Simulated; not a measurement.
**zinc-blende AlP: the defect Zn interstitial**

Computed with PBE, PAW (plane waves to 420 eV). Cell: 64 sites, 2×2×2; final energies on a 2×2×2 shifted mesh. Site at the start: void with 4Al nearest. Finite-size correction: monopole term and site-potential alignment. Dielectric constants: PBE linear response of the host. Host gap at this level: 1.63 eV. A cell of this size leaves errors of a few tenths of an eV. PBE underestimates the host's gap, which shifts levels and can delocalise carriers. Spin–orbit coupling is left out. Each state is the lowest found from its start.

Formation energies E_f are given with the Fermi level at the valence-band maximum. Chemical conditions: P-rich (Δμ(Zn) = -0.83 eV, bounded by ZnP2 (P4_32_12); only phases computed here count, gases as isolated molecules at 0 K). Reference phases: Zn: hcp Zn.

The name describes the start; the neighbours show where the added atom ended.

```csv
charge,moment (μB),largest move off a lattice site (Å),neighbours of the added atom at the end (Å),image correction with alignment (eV),"E_f, P-rich (eV)"
+2†,not spin-polarised,0.20,"Al 2.58, Al 2.58, Al 2.58, Al 2.58",0.97,–
+1†,1.0,0.17,"Al 2.55, Al 2.56, Al 2.56, Al 2.56",0.33,–
0†,not spin-polarised,0.13,"Al 2.52, Al 2.52, Al 2.52, Al 2.52",0.00,3.44
```

† Not settled in this cell, so no level is given: charge +2: no spin-polarised start tried; charge +1: carriers not clearly localised; charge 0: carriers not clearly localised.

Not the lowest form at charge +2: zinc started in the void with 4P nearest ended lower, by 0.64 eV. At charge 0 that start ended higher than this one.
